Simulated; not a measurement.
Base system: PtS$_{2}$ in the CdI2 type structure (space group P-3m1, No. 164; a = 3.5836 Å, c = 4.6564 Å; layered, stacked along the Cartesian z axis).

Structures relaxed with PBE-D3(BJ)/PAW, spin-orbit coupling left out.

Base:

Simulated powder pattern, Co Kα, λ = 1.79026 Å (kinematic, ideal powder, no thermal factors, no anomalous dispersion; the 10 strongest lines at most, above 2 %, up to 2θ = 90°):

```json
[
 {"2θ (°)": "22.17", "I/Imax (%)": "64", "hkl": "(001)"},
 {"2θ (°)": "33.53", "I/Imax (%)": "50", "hkl": "(100)"},
 {"2θ (°)": "40.56", "I/Imax (%)": "100", "hkl": "(101)"},
 {"2θ (°)": "57.45", "I/Imax (%)": "46", "hkl": "(012)"},
 {"2θ (°)": "59.94", "I/Imax (%)": "26", "hkl": "(110)"},
 {"2θ (°)": "64.73", "I/Imax (%)": "24", "hkl": "(111)"},
 {"2θ (°)": "74.90", "I/Imax (%)": "18", "hkl": "(021)"},
 {"2θ (°)": "78.16", "I/Imax (%)": "7.2", "hkl": "(112)"},
 {"2θ (°)": "80.30", "I/Imax (%)": "14", "hkl": "(013)"},
 {"2θ (°)": "87.77", "I/Imax (%)": "15", "hkl": "(202)"}
]
```

Perturbation: a hydrostatic pressure of 10 GPa.

Problem. Predict the new powder pattern.

Solution. 
Simulated powder pattern, Co Kα, λ = 1.79026 Å (kinematic, ideal powder, no thermal factors, no anomalous dispersion; the 10 strongest lines at most, above 2 %, up to 2θ = 90°):

| 2θ (°) | I/Imax (%) | hkl |
|---|---|---|
| 24.45 | 49 | (001) |
| 33.98 | 53 | (100) |
| 42.31 | 100 | (101) |
| 60.82 | 27 | (110) |
| 61.93 | 39 | (012) |
| 66.55 | 21 | (111) |
| 71.53 | 7.2 | (200) |
| 76.87 | 19 | (021) |
| 82.59 | 7.3 | (112) |
| 88.73 | 11 | (013) |

The indices refer to the base's conventional cell; one index is shown for lines that coincide.

Load acts through the strain it causes; cell and atoms are relaxed under it. No phonon test of stability was made. Competing high-pressure phases were not computed. The final runs are not spin-polarised.
